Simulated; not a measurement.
# Antifluorite Na2Te: properties by level of theory

Reference values: formation enthalpy -1.156 ± 0.09 eV/atom (measured, 298 K, copied from a table, unchecked, not corrected to a static lattice; as tabulated in Wang et al. (2021), doi:10.1038/s41598-021-94550-5).

```
level (code)                   lattice parameter a (Å)  bulk modulus B0 (GPa)  cohesive energy (eV/atom)  band gap (eV)  enthalpy of formation (eV/atom)
-----------------------------  -----------------------  ---------------------  -------------------------  -------------  -------------------------------
LDA                                     7.112                   22.9                       2.85           2.06                           -0.928
r²SCAN-D4                               7.256                   21.1                       2.64           2.69                           -1.112
r²SCAN+rVV10                            7.238                   21.6                       2.69           2.64                           -1.103
B3LYP (VWN-RPA form)                    7.348                   19.1                       2.36           3.23                           -1.186
LC-ωPBE                                 7.233                   22.0                       2.53           7.33                           -1.304
PBE0                                    7.287                   20.4                       2.49           3.50                           -1.081
```

Computed values are for a static lattice. Spin–orbit coupling is included only where a level's name says +SOC; with heavier elements it mostly lowers gaps and can invert bands.  Each level is taken at its own relaxed cell. Cutoffs and k meshes differ between the levels. The program's density-functional and Hartree–Fock values are scalar-relativistic unless marked +SOC, with PAW data made under PBE.

The program's density-functional and Hartree–Fock values are scalar-relativistic unless marked +SOC, with PAW data made under PBE.

Free atoms are spin-polarised, in the lowest state found; at levels without +SOC their spin–orbit coupling is left out.

Computed values are for the static lattice.

The program is a quantum-chemistry and plane-wave code.
